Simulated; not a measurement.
Substrate model: Cu(111), 3x3 cell, 3 layers, lowest layer fixed; cell 7.6 x 7.6 Å at 60°; about 4 Å thick over the host's atoms, 9 atoms held. The numbers are results of PBE-D3(BJ) (plane waves to 420 eV, PAW), not measurements. k mesh 4 x 4 x 1. The slab states were run without spin polarisation. No Hubbard U. Results hold for this slab, coverage and mesh. Barriers come from a climbing-image nudged elastic band between relaxed ends, or a saddle search from its top (force threshold 0.05 eV/Å), without zero-point or thermal terms. A partial Hessian shows a single imaginary mode at the top, within the atoms moved. The ends were relaxed from one prepared geometry each.

The reaction: the adsorbed fragment of H2S loses a further H (ending with Cu(3)-H(a2), Cu(12)-S(a0), Cu(21)-H(a2), Cu(24)-H(a2)), starting from the product of an earlier step (H2S dissociates at its S-H bond, S on Cu and H on Cu (to a Cu site 2.5 Å from the first)).

Start:

```
atom     x (Å)   y (Å)  z (Å)
------  ------  ------  -----
Cu(0)    7.562  -0.009  5.136
Cu(1)    2.524   1.450  3.053
Cu(3)    1.291   2.197  5.108
Cu(4)    3.801   3.650  3.094
Cu(6)   10.068   4.363  5.119
Cu(9)    2.530   0.024  5.154
Cu(10)   5.053   1.460  3.067
Cu(12)   3.768   2.177  5.094
Cu(13)   6.290   3.642  3.088
Cu(15)   5.039   4.384  5.312
Cu(16)   7.548   5.816  3.070
Cu(18)   8.815   6.536  5.102
Cu(19)   7.558   1.457  3.074
Cu(21)   6.330   2.144  5.154
Cu(22)   1.258   3.638  3.056
Cu(24)   7.591   4.370  5.117
S(a0)    5.997   3.211  7.102
H(a1)    5.026   5.965  6.111
H(a2)    7.125   3.956  7.328
```

End:

```csv
atom,x (Å),y (Å),z (Å)
Cu(0),7.568,-0.011,5.137
Cu(1),2.518,1.452,3.052
Cu(3),1.270,2.177,5.109
Cu(4),3.789,3.641,3.077
Cu(6),10.076,4.373,5.130
Cu(9),2.522,-0.026,5.110
Cu(10),5.060,1.462,3.069
Cu(12),3.708,2.128,5.088
Cu(13),6.292,3.643,3.095
Cu(15),5.032,4.402,5.272
Cu(16),7.565,5.811,3.082
Cu(18),8.837,6.551,5.130
Cu(19),7.540,1.459,3.075
Cu(21),6.349,2.169,5.263
Cu(22),1.268,3.637,3.042
Cu(24),7.607,4.373,5.158
S(a0),4.831,2.762,6.820
H(a1),5.065,5.925,6.109
H(a2),7.743,2.934,6.090
```

Q: Give the geometry at the top of the path.

A: 
```
atom    x (Å)  y (Å)  z (Å)
------  -----  -----  -----
Cu(0)    7.56  -0.01   5.14
Cu(1)    2.53   1.45   3.07
Cu(3)    1.26   2.19   5.10
Cu(4)    3.79   3.64   3.08
Cu(6)   10.04   4.38   5.12
Cu(9)    2.51   0.00   5.15
Cu(10)   5.04   1.46   3.06
Cu(12)   3.72   2.16   5.14
Cu(13)   6.29   3.64   3.08
Cu(15)   5.03   4.40   5.25
Cu(16)   7.55   5.82   3.08
Cu(18)   8.81   6.55   5.13
Cu(19)   7.55   1.45   3.07
Cu(21)   6.36   2.13   5.14
Cu(22)   1.26   3.64   3.06
Cu(24)   7.58   4.37   5.15
S(a0)    4.97   2.63   6.90
H(a1)    5.02   5.91   6.13
H(a2)    6.32   3.50   6.25
```
It lies 0.35 eV over the start.
